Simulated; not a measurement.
Consider interstitial H in RbBr (Fm-3m), charge state +1. These are PBE, PAW (plane waves to 420 eV) values and carry that method's errors.

64-site cell at the relaxed PBE lattice, the Γ point alone, smearing 0.01 eV, spin-restricted, no finite-size correction. No zero-point or tunnelling terms. The charge state is imposed; whether it is stable for some Fermi level was not computed. Sites that were not tried may lie lower.

Barriers: single points on a 2×2×2 k-point mesh shifted by half a step at the bands' geometries.

The step: several atoms move together, H the farthest; the atom moves 2.46 Å along (-0.25, 0.00, 0.25) of the unit cell; the moving atom starts with neighbours 2 Br at 1.73 Å and ends with 2 Br at 1.73 Å.

Predict the migration barrier of this step from PBE, PAW.

8.7 kcal/mol, the same both ways. At the saddle the moving atom has neighbours Br at 1.46 Å. The program found a first-order saddle point.
